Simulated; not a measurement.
Partial pair distribution functions of a relaxed model of amorphous Si$_{28}$C$_{16}$N$_{24}$CoH$_{8}$, broadened by 0.06 Å; density 2.28 g/cm³. Computed with PBE, scalar-relativistic without spin-orbit coupling (plane waves to 420 eV, PAW). In the spin-polarised cell the level spacing at the Fermi energy can part levels of unlike spin.

Preparation: random packing, a CHGNet melt and quench, and a DFT relaxation. N atoms were pushed apart under 1.9 Å during the dynamics, to hinder bonds among them. The hot cell started wider than the set density and was brought back towards it in steps. It is the lowest in DFT energy of 2 quenches. It is a model cell: composition and starting density were chosen by hand, and all elements were melted together. No dispersion term was used. Its density started from a set value of 2.39 and ended at 2.28 g/cm³. The quench (nominally 630 K/ps over its main leg) was far faster than any real one, so the model tends to hold more defects than a real film. One small periodic cell is one sample of the glass; other quenches scatter about these values. The volume was free in the relaxation, at fixed shape. Stress components on the final sampling reach 2.1 GPa. On a 2×2×2 Γ-centred mesh force components of up to 0.21 eV/Å stay, since the relaxation ran on the zone centre alone.

| r (Å) | g Si-N | g Si-Si | g C-C | g N-N |
|---|---|---|---|---|
| 1.15 | 0.00 | 0.00 | 0.01 | 0.00 |
| 1.25 | 0.00 | 0.00 | 0.91 | 0.00 |
| 1.35 | 0.00 | 0.00 | 5.54 | 0.00 |
| 1.45 | 0.00 | 0.00 | 8.01 | 0.00 |
| 1.55 | 0.23 | 0.00 | 5.53 | 0.00 |
| 1.65 | 4.01 | 0.00 | 0.79 | 0.00 |
| 1.75 | 10.80 | 0.00 | 0.01 | 0.00 |
| 1.85 | 5.63 | 0.00 | 0.00 | 0.00 |
| 1.95 | 1.04 | 0.00 | 0.00 | 0.00 |
| 2.05 | 0.07 | 0.00 | 0.00 | 0.00 |
| 2.15 | 0.00 | 0.01 | 0.00 | 0.00 |
| 2.25 | 0.00 | 0.42 | 0.12 | 0.14 |
| 2.35 | 0.00 | 1.37 | 0.72 | 0.36 |
| 2.45 | 0.02 | 1.73 | 0.35 | 0.49 |
| 2.55 | 0.18 | 1.17 | 0.68 | 1.14 |
| 2.65 | 0.31 | 0.81 | 1.13 | 2.44 |
| 2.75 | 0.45 | 1.43 | 1.38 | 3.49 |
| 2.85 | 0.46 | 1.62 | 0.90 | 3.55 |
| 2.95 | 0.72 | 2.08 | 0.14 | 2.69 |
| 3.05 | 0.76 | 2.36 | 0.42 | 1.18 |
| 3.15 | 0.82 | 1.99 | 1.11 | 1.05 |
| 3.25 | 1.10 | 1.74 | 1.35 | 0.56 |
| 3.35 | 1.12 | 1.26 | 0.55 | 0.52 |
| 3.45 | 1.26 | 1.35 | 1.03 | 0.60 |
| 3.55 | 1.26 | 1.32 | 1.14 | 1.03 |
| 3.65 | 1.13 | 0.62 | 1.56 | 0.69 |
| 3.75 | 0.96 | 0.61 | 1.33 | 0.36 |
| 3.85 | 0.91 | 0.73 | 1.62 | 0.64 |
| 3.95 | 1.00 | 0.98 | 1.55 | 0.71 |
| 4.05 | 1.03 | 0.91 | 1.17 | 0.68 |
| 4.15 | 1.31 | 0.83 | 0.66 | 0.76 |
| 4.25 | 1.57 | 0.91 | 1.04 | 0.67 |
| 4.35 | 1.82 | 0.79 | 0.76 | 0.55 |
| 4.45 | 1.51 | 0.99 | 0.45 | 0.91 |
| 4.55 | 1.53 | 1.06 | 1.00 | 0.99 |
| 4.65 | 0.95 | 0.95 | 1.32 | 0.85 |
| 4.75 | 0.49 | 0.89 | 0.82 | 0.96 |
| 4.85 | 0.67 | 0.93 | 0.23 | 1.39 |
| 4.95 | 0.85 | 1.22 | 0.39 | 1.74 |

Within 2.10 Å each Si has 2.04 N neighbours on average.
